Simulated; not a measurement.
Start of a relaxation of rock salt TaC, (001) cell, strained to ZnO (held in plane at the lattice of ZnO):

```xyz
4
Lattice="3.0618 0.0000 0.0000 0.0000 3.0618 0.0000 0.0000 0.0000 4.5850" Properties=species:S:1:pos:R:3 pbc="T T T"
Ta     0.0000     0.0000     0.0000
C      1.5309     1.5309     0.0000
Ta     1.5309     1.5309     2.2925
C      0.0000     0.0000     2.2925
```

The numbers are results of PBE (plane waves to 420 eV, PAW), not measurements. Spin–orbit coupling is left out; the runs are not spin-polarised. Its k-point mesh 12×12×8, Fermi–Dirac width 0.05 eV.

Held fixed: cell quantities a, b, angles; free forces relaxed under 0.01 eV/Å.

Problem. What does it relax into, and how much energy is released?

Solution. The energy falls by 0.010 eV, and the end has space group I4/mmm, which the start had and the run cannot lower.

```xyz
4
Lattice="3.0618 0.0000 0.0000 0.0000 3.0618 0.0000 0.0000 0.0000 4.5335" Properties=species:S:1:pos:R:3 pbc="T T T"
Ta     0.0000     0.0000     0.0000
C      1.5309     1.5309     0.0000
Ta     1.5309     1.5309     2.2667
C      0.0000     0.0000     2.2667
```
